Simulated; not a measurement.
Si3Ru2 (Pbcn, No. 60) was calculated with PBEsol (plane waves, PAW).

Settings: plane-wave cutoff 520 eV, 4×4×6 k mesh (along the axes of the cell as run), Fermi–Dirac smearing 0.01 eV, no spin polarisation, scalar-relativistic PAW data made under PBE.

Cell (relaxed at this level):

```yaml
crystal:
  lattice:
    - [11.02178, 0.00000, 0.00000]
    - [0.00000, 8.93727, 0.00000]
    - [0.00000, 0.00000, 5.51688]
  atoms:
    - { symbol: Si, position: [0.13017, 0.39265, 0.39408] }
    - { symbol: Si, position: [0.36983, 0.10735, 0.89408] }
    - { symbol: Si, position: [0.63017, 0.10735, 0.60592] }
    - { symbol: Si, position: [0.86983, 0.39265, 0.10592] }
    - { symbol: Si, position: [0.86983, 0.60735, 0.60592] }
    - { symbol: Si, position: [0.63017, 0.89265, 0.10592] }
    - { symbol: Si, position: [0.36983, 0.89265, 0.39408] }
    - { symbol: Si, position: [0.13017, 0.60735, 0.89408] }
    - { symbol: Si, position: [0.42652, 0.29271, 0.44411] }
    - { symbol: Si, position: [0.07348, 0.20729, 0.94411] }
    - { symbol: Si, position: [0.92652, 0.20729, 0.55589] }
    - { symbol: Si, position: [0.57348, 0.29271, 0.05589] }
    - { symbol: Si, position: [0.57348, 0.70729, 0.55589] }
    - { symbol: Si, position: [0.92652, 0.79271, 0.05589] }
    - { symbol: Si, position: [0.07348, 0.79271, 0.44411] }
    - { symbol: Si, position: [0.42652, 0.70729, 0.94411] }
    - { symbol: Ru, position: [0.24608, 0.18737, 0.23563] }
    - { symbol: Ru, position: [0.25392, 0.31263, 0.73563] }
    - { symbol: Ru, position: [0.74608, 0.31263, 0.76437] }
    - { symbol: Ru, position: [0.75392, 0.18737, 0.26437] }
    - { symbol: Ru, position: [0.75392, 0.81263, 0.76437] }
    - { symbol: Ru, position: [0.74608, 0.68737, 0.26437] }
    - { symbol: Ru, position: [0.25392, 0.68737, 0.23563] }
    - { symbol: Ru, position: [0.24608, 0.81263, 0.73563] }
    - { symbol: Si, position: [0.31973, 0.43702, 0.08655] }
    - { symbol: Si, position: [0.18027, 0.06298, 0.58655] }
    - { symbol: Si, position: [0.81973, 0.06298, 0.91345] }
    - { symbol: Si, position: [0.68027, 0.43702, 0.41345] }
    - { symbol: Si, position: [0.68027, 0.56298, 0.91345] }
    - { symbol: Si, position: [0.81973, 0.93702, 0.41345] }
    - { symbol: Si, position: [0.18027, 0.93702, 0.08655] }
    - { symbol: Si, position: [0.31973, 0.56298, 0.58655] }
    - { symbol: Ru, position: [0.00000, 0.04082, 0.25000] }
    - { symbol: Ru, position: [0.50000, 0.45918, 0.75000] }
    - { symbol: Ru, position: [0.00000, 0.95918, 0.75000] }
    - { symbol: Ru, position: [0.50000, 0.54082, 0.25000] }
    - { symbol: Ru, position: [0.00000, 0.57505, 0.25000] }
    - { symbol: Ru, position: [0.50000, 0.92495, 0.75000] }
    - { symbol: Ru, position: [0.00000, 0.42495, 0.75000] }
    - { symbol: Ru, position: [0.50000, 0.07505, 0.25000] }
```

Question: Estimate the band gap that the calculation returns.

Answer: 
- band gap = 0.54 eV (on the SCF k mesh)

Note: the relaxation could not lower the start's symmetry, so the cell can be a saddle point above a distorted one.

Spin–orbit coupling is not included.

The computed numbers hold no vibrational or temperature effects.
